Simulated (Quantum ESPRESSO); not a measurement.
Worked example: self-consistent single point of ZnCd3S4 (P-43m, 8 atoms in the cell) in Quantum ESPRESSO.

Level of theory: LDA (PZ), GBRV 1.5 ultrasoft (LDA) pseudopotentials (plane waves; Quantum ESPRESSO).

The change in words: lattice scaled by 1.03; ecutwfc: 50 Ry → 30 Ry; ecutrho: 250 Ry → 150 Ry. Reference geometry:
```xyz
8
Lattice="5.7595 0.0000 0.0000 0.0000 5.7595 0.0000 0.0000 0.0000 5.7595" Properties=species:S:1:pos:R:3 pbc="T T T"
Zn     0.0000     0.0000     0.0000
Cd     0.0000     2.8798     2.8798
Cd     2.8798     0.0000     2.8798
Cd     2.8798     2.8798     0.0000
S      4.3980     4.3980     1.3615
S      4.3980     1.3615     4.3980
S      1.3615     1.3615     1.3615
S      1.3615     4.3980     4.3980
```

Reference input (self-consistent single point, DFT, LDA (PZ), plane waves, GBRV 1.5 ultrasoft (LDA) pseudopotentials): ecutwfc = 50 Ry; ecutrho = 250 Ry; occupations = fixed; potentials = {Zn: zn_lda_v1.uspp.F.UPF, Cd: cd_lda_v1.uspp.F.UPF, S: s_lda_v1.4.uspp.F.UPF}; K_POINTS = automatic 3 3 3 0 0 0; nbnd = 44; conv_thr = 1e-10 Ry. This run's input differs from it in these lines:

```diff
@@ -12,4 +12,4 @@
  ntyp = 3,
- ecutwfc = 50,
- ecutrho = 250,
+ ecutwfc = 30,
+ ecutrho = 150,
  occupations = 'fixed',
@@ -26,9 +26,9 @@
 Zn    0.0000000000    0.0000000000    0.0000000000
-Cd    0.0000000000    2.8797750000    2.8797750000
-Cd    2.8797750000    0.0000000000    2.8797750000
-Cd    2.8797750000    2.8797750000    0.0000000000
-S     4.3980499755    4.3980499755    1.3615000245
-S     4.3980499755    1.3615000245    4.3980499755
-S     1.3615000245    1.3615000245    1.3615000245
-S     1.3615000245    4.3980499755    4.3980499755
+Cd    0.0000000000    2.9661680000    2.9661680000
+Cd    2.9661680000    0.0000000000    2.9661680000
+Cd    2.9661680000    2.9661680000    0.0000000000
+S     4.5299910930    4.5299910930    1.4023449070
+S     4.5299910930    1.4023449070    4.5299910930
+S     1.4023449070    1.4023449070    1.4023449070
+S     1.4023449070    4.5299910930    4.5299910930
 K_POINTS {automatic}
@@ -36,5 +36,5 @@
 CELL_PARAMETERS {bohr}
-  10.8839721011     0.0000000000     0.0000000000
-   0.0000000000    10.8839721011     0.0000000000
-   0.0000000000     0.0000000000    10.8839721011
+  11.2104903193     0.0000000000     0.0000000000
+   0.0000000000    11.2104903193     0.0000000000
+   0.0000000000     0.0000000000    11.2104903193
```

Log, with long lists cut:

```
     Self-consistent Calculation

     iteration #  1     ecut=    30.00 Ry     beta= 0.70

     negative rho (up, down):  6.378E-02 0.000E+00

     total energy              =    -874.85005396 Ry
     estimated scf accuracy    <      31.37115980 Ry

     iteration #  2     ecut=    30.00 Ry     beta= 0.70

     negative rho (up, down):  6.175E-02 0.000E+00

     total energy              =    -888.83953853 Ry
     estimated scf accuracy    <     126.52212224 Ry

     iteration #  3     ecut=    30.00 Ry     beta= 0.70

     negative rho (up, down):  6.329E-02 0.000E+00

     total energy              =    -902.79104754 Ry
     estimated scf accuracy    <       9.53013468 Ry

   [... 12 blocks of this kind left out ...]

     iteration # 16     ecut=    30.00 Ry     beta= 0.70

     negative rho (up, down):  6.364E-02 0.000E+00

     total energy              =    -901.41278119 Ry
     estimated scf accuracy    <          1.0E-09 Ry

     iteration # 17     ecut=    30.00 Ry     beta= 0.70

     negative rho (up, down):  6.364E-02 0.000E+00
     End of self-consistent calculation

     highest occupied, lowest unoccupied level (ev):     4.2950    5.0438

!    total energy              =    -901.41278119 Ry
     estimated scf accuracy    <          1.6E-11 Ry

     convergence has been achieved in  17 iterations

     negative rho (up, down):  6.364E-02 0.000E+00

     Forces acting on atoms (cartesian axes, Ry/au):

     atom    1 type  1   force =     0.00000000    0.00000000    0.00000000
     atom    2 type  2   force =     0.00000000    0.00000000    0.00000000
     atom    3 type  2   force =     0.00000000    0.00000000    0.00000000
     atom    4 type  2   force =     0.00000000    0.00000000    0.00000000
     atom    5 type  3   force =    -0.00191712   -0.00191712    0.00191712
     atom    6 type  3   force =    -0.00191712    0.00191712   -0.00191712
   [... lines left out ...]
     Total force =     0.006641     Total SCF correction =     0.000008
   [... lines left out ...]

     negative rho (up, down):  6.364E-02 0.000E+00
          total   stress  (Ry/bohr**3)                   (kbar)     P=     -127.14
  -0.00086427   0.00000000   0.00000000         -127.14        0.00        0.00
   0.00000000  -0.00086427   0.00000000            0.00     -127.14        0.00
   0.00000000   0.00000000  -0.00086427            0.00        0.00     -127.14

   JOB DONE.
```

The run converged in 17 iterations. Against the reference run the free energy goes up by 202 meV/atom, the pressure goes from -4.06 to -12.71 GPa, the largest force goes from 0.046 to 0.085 eV/Å and the gap on the mesh goes from 0.974 to 0.749 eV. These shifts mix the stretch of the lattice with the lower cutoffs: 30 Ry is too low for converged energies and stresses with these potentials, so the rise in energy and the change in pressure aren't the response to the stretch alone.

The starting cell comes from a database of computed structures (which also holds hypothetical and non-ambient phases and stackings), without a prior relaxation at this level. For this run, on top of that: lattice scaled by 1.03.

Cost on one core of a shared machine: roughly 50 s.
